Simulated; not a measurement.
A self-consistent single point of La3Mg (I4/mmm, 4 atoms in the cell) with the unnamed code.

Method of the run: PBEsol, PAW files made with PBE (plane waves; the unnamed code).

```
CELL_PARAMETERS angstrom
     -2.52641     2.52641     5.22940
      2.52641    -2.52641     5.22940
      2.52641     2.52641    -5.22940
ATOMIC_POSITIONS crystal
  La 0.50000 0.50000 0.00000
  La 0.25000 0.75000 0.50000
  La 0.75000 0.25000 0.50000
  Mg 0.00000 0.00000 0.00000
```

Reference input (self-consistent single point, DFT, LDA (PW92), plane waves, PAW files made with PBE): basis.ecutwfc = 30.9 Ry; kpoints.mp_grid.grid = 6 6 6; hamiltonian.xc = lda; hamiltonian.pseudopotentials = {kind: paw} (the program's default PAW files); scf.occupations.method = gaussian; scf.occupations.width = 0.01 Ry. This run's input differs from it in these lines:

Unnamed-code input:
```diff
@@ -16,3 +16,3 @@
 hamiltonian:
-  xc: lda
+  xc: pbesol
   pseudopotentials: { paw: { folder: ./paw }, kind: paw }
```

Output, abridged:

```
SCF iter   1: F=—  HF=-20397.282632 eV  |F-HF|=—  |Δ(HF+E_count)|=         —  Δρ=2.58e-2  dr2=2.28e0  ethr=3.10e-3  ⟨swp⟩=6.8  Hψ=3820  notcnv=0
all-band conjugate gradients solve this SCF's bands
preconditioner: auto → Kerker (q_TF=auto, 2.259 Å⁻¹)
SCF iter   2: F=—  HF=-20396.844363 eV  |F-HF|=—  |Δ(HF+E_count)|=   4.38e-1  Δρ=1.52e-2  dr2=9.05e-1  ethr=3.10e-3  ⟨swp⟩=3.0  Hψ=1212  notcnv=0
   [... lines left out ...]
SCF iter   5: F=—  HF=-20396.541693 eV  |F-HF|=—  |Δ(HF+E_count)|=   7.93e-4  Δρ=3.12e-4  dr2=1.91e-4  ethr=4.19e-6  ⟨swp⟩=2.0  Hψ=1296  notcnv=0
SCF iter   6: F=—  HF=-20396.541658 eV  |F-HF|=—  |Δ(HF+E_count)|=   3.55e-5  Δρ=6.37e-5  dr2=1.38e-5  ethr=4.45e-7  ⟨swp⟩=2.0  Hψ=1401  notcnv=0
SCF iter   7: F=—  HF=-20396.541654 eV  |F-HF|=—  |Δ(HF+E_count)|=   4.06e-6  Δρ=1.62e-5  dr2=6.46e-7  ethr=3.20e-8  ⟨swp⟩=2.0  Hψ=1186  notcnv=0
SCF iter   8: F=-20396.541654 eV  HF=-20396.541654 eV  |F-HF|=5.38e-8  |Δ(HF+E_count)|=   3.96e-8  Δρ=4.45e-6  dr2=7.40e-8  ethr=2.33e-10  ⟨swp⟩=10.3  Hψ=5015  notcnv=0
SCF 1 converged in 8 iterations: F = -20396.541654 eV  dr2 = 7.40e-8
Free energy (F): -20396.541654 eV
Internal energy: -20396.482040 eV  (E = F + TS)
E sigma→0 (E₀):  -20396.511847 eV
Entropy (-TS):   -0.059614 eV (-14.903 meV/atom)
Fermi energy:    9.854809 eV
--- Forces (eV/Å), atoms counted from 1 ---
  atom   1  La    -0.00000000     0.00000000    -0.00000000
   [... zero for the other atoms too ...]
--- Stress (GPa, compression-positive) ---
       -1.777742       0.000000       0.000000
        0.000000      -1.777742      -0.000000
        0.000000      -0.000000      -2.100056
  P = ⅓ Tr σ = -1.8852 GPa (-18.852 kbar)
  The stress holds the Pulay correction. Without it, at fixed plane waves, as pw.x and ABINIT print it: P = -1.8894 GPa
```

The run converged in 8 iterations. Against the reference run the pressure goes from -3.20 to -1.89 GPa.

The starting cell comes from a database of computed structures (which also holds hypothetical and non-ambient phases and stackings), without a prior relaxation at this level. The unnamed code's pressure includes its estimate of the finite-basis (Pulay) stress.
